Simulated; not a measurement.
The reference is ZnSe in the zinc blende structure (space group F-43m, No. 216; a = 5.7330 Å). Axes: x, y, z lie along the cube axes.

Computed with an electronic-structure code, PBE, PAW, cutoff 420 eV, scalar-relativistic without spin-orbit coupling, earlier PAW set.

A first run, uniaxial strain ε_yy = −1.76 %, gives secant values C11 ≈ 81 GPa and C12 ≈ 48 GPa from its stress. A second run applies biaxial strain −1.58 %, plane normal [001], relaxed out of plane.

Q: What does linear elasticity predict for −ε⊥/ε∥ in the second run, and what does the run give?

A: Linear elasticity: 2 C12/C11 = 1.19. The run gives 1.12; any difference comes from nonlinear terms at these strains and numerical noise.

No phonon test of stability was made.
